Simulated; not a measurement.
A 96-atom cell of Zr on the Si site in alpha cristobalite, charge 0, off equilibrium (a step of a relaxation). The numbers are results of PBE, PAW (plane waves to 420 eV), not measurements. 2×2×2 shifted k-points, no spin polarisation. The relaxation began from host sites, with small random moves.

```
96
Lattice="10.166 0.000 0.000 0.000 10.166 0.000 0.000 0.000 14.198" Properties=species:S:1:pos:R:3 pbc="T T T"
Zr     0.986     4.093     1.769
Si     1.531     1.452    -0.141
Si     3.628     3.558     3.684
Si     4.104     0.980     5.373
O      0.441     1.293     5.807
O      1.207     0.683     1.275
O      1.455     3.037     0.192
O      2.044     3.644     3.350
O      2.984     1.226     6.521
O      3.997     2.053     4.160
O      4.005     4.616     4.860
O      4.403     3.880     2.272
Si     1.103     3.985     8.873
Si     1.469     1.457     7.058
Si     3.630     3.616    10.688
Si     4.109     0.976    12.365
O      0.468     1.078    12.885
O      1.140     0.417     8.264
O      1.379     2.973     7.635
O      2.114     3.713    10.113
O      3.032     1.070    13.576
O      3.856     2.098    11.222
O      3.799     4.638    11.943
O      4.670     3.944     9.483
Si     1.078     9.287     1.744
Si     1.515     6.857    -0.054
Si     3.621     8.660     3.515
Si     4.051     6.173     5.330
O      0.491     6.151     5.862
O      1.266     5.959     1.267
O      1.340     8.417     0.389
O      2.132     8.955     2.935
O      3.017     6.425     6.559
O      3.687     7.126     4.060
O      3.935     9.652     4.763
O      4.678     8.862     2.301
Si     0.978     9.076     8.854
Si     1.483     6.521     7.095
Si     3.601     8.636    10.520
Si     4.036     6.188    12.385
O      0.467     6.477    12.957
O      1.287     5.511     8.351
O      1.194     8.032     7.625
O      2.054     8.830    10.053
O      3.024     6.621    13.579
O      3.814     7.121    11.072
O      3.985     9.668    11.709
O      4.563     8.876     9.233
Si     5.965     4.008     1.805
Si     6.591     1.465     0.034
Si     8.395     3.560     3.598
Si     9.059     1.044     5.366
O      5.580     1.120     6.023
O      6.385     0.408     1.247
O      6.299     2.954     0.615
O      6.836     3.748     3.160
O      8.124     1.258     6.679
O      8.620     2.054     4.171
O      8.793     4.612     4.773
O      9.289     3.788     2.269
Si     6.177     4.108     8.892
Si     6.607     1.486     7.221
Si     8.732     3.601    10.650
Si     9.076     1.032    12.416
O      5.600     1.155    12.981
O      6.347     0.521     8.501
O      6.426     3.032     7.693
O      7.221     3.894    10.121
O      8.125     1.396    13.687
O      8.825     2.068    11.188
O      9.105     4.596    11.882
O      9.743     3.794     9.394
Si     6.202     9.050     1.775
Si     6.575     6.510    -0.005
Si     8.742     8.676     3.554
Si     9.130     6.110     5.300
O      5.565     6.467     5.835
O      6.223     5.505     1.226
O      6.479     8.039     0.536
O      7.213     8.778     3.015
O      8.128     6.467     6.524
O      9.002     7.152     4.058
O      8.941     9.685     4.813
O      9.747     9.031     2.323
Si     6.129     9.117     8.868
Si     6.611     6.655     7.063
Si     8.592     8.643    10.678
Si     9.136     6.125    12.438
O      5.561     6.317    12.937
O      6.322     5.606     8.275
O      6.504     8.186     7.596
O      7.063     8.762    10.143
O      8.097     6.247    13.684
O      8.767     7.122    11.213
O      8.783     9.684    11.910
O      9.646     8.928     9.471
```

**Question.** Which atoms (counted from 1) feel the largest forces, and how much energy is released by the end of this relaxation?

**Answer.** 
```csv
atom,Fx,Fy,Fz,size (eV/Å)
Si26,0.05,0.16,-0.09,0.19
Si51,-0.14,-0.05,0.08,0.16
Zr1,0.10,-0.11,-0.01,0.16
```
Relaxation lowers the energy by 0.020 eV.
